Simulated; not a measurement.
# A computed series for Hf: alloy series

Consider Hf in the hcp (Mg type) structure (space group P6_3/mmc, No. 194; a = 3.159 Å, c = 5.000 Å).

The other end (x = 1) is Ta in the hcp (Mg type) structure (space group P6_3/mmc, No. 194; a model cell, its experimental status unchecked): 18.11 Å³/atom, gap zero; this end may not be an ambient phase.

Ta replaces a fraction x of Hf; each row is one arrangement (x, atoms in the cell, starting space group or random), fully relaxed from an hcp start. The x = 0.5 cell did not stay hcp: it distorted strongly towards bcc as it relaxed. The x = 0.75 cell kept its hexagonal lattice.

Levels (PAW): PBEsol (420 eV, scalar-relativistic without spin-orbit coupling); r2SCAN (500 eV, no spin-orbit coupling).

Pressures by level, all at the geometries relaxed with PBEsol:

| case | PBEsol | r2SCAN |
|---|---|---|
| base | 0.0 GPa | 4.0 GPa |
| x(Ta) = 0.5, 8 atoms, Amm2 | 0.0 GPa | … |
| x(Ta) = 0.75, 4 atoms, P-6m2 | 0.0 GPa | … |

Complete the table.


- x(Ta) = 0.5, 8 atoms, Amm2, r2SCAN: 4.4 GPa
- x(Ta) = 0.75, 4 atoms, P-6m2, r2SCAN: 4.2 GPa

Single points use the geometry relaxed with PBEsol. Their cutoffs differ, which shifts pressures a little. Each cell is one ordered arrangement of few atoms, which overstates ordering effects compared with a random alloy. Whether these cells are dynamically stable was not tested. The final runs are not spin-polarised. An odd electron count without spin: HfTa3. This is not the structure that Ta has at room temperature and ambient pressure.
